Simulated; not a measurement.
The reference is SiC (space group Pnma, No. 62; a = 5.8755 Å, b = 3.1408 Å, c = 5.1969 Å).

(Cell as relaxed with PBE.)

Levels (PAW): PBE (420 eV, no SOC); PBEsol (420 eV, no spin-orbit coupling).

Each level relaxes its own structure.

| base | PBE | PBEsol |
|---|---|---|
| volume per atom | 11.99 Å³ | 11.79 Å³ |
| band gap | 2.54 eV | 2.49 eV |

Now apply this change: cell and atoms relaxed at P = 5 GPa.

```csv
quantity,PBE,PBEsol
shift of the gap caused by the change,+0.15 eV,?
hole mass (principal values),"0.57, 1.5, 2.3 mₑ",?
band gap,2.69 eV,?
```

Problem. Predict the PBEsol column.

Solution. 
- shift of the gap caused by the change, PBEsol: +0.20 eV
- hole mass (principal values), PBEsol: 0.46, 1.5, 2.2 mₑ
- band gap, PBEsol: 2.70 eV

PBE's shift of the gap caused by the change lies 0.06 eV below PBEsol's; the two agree on the band gap. Neither level is exact; PBEsol is the comparison here, not a measurement.

Masses are band curvatures over ±0.01 Å⁻¹ around the edge. One number stands for values within 4 % of each other. Relaxations can't break the symmetry they start with, and stability was not tested. SiC in this structure type is a model phase that may not exist. This is not the ambient-pressure structure of SiC.
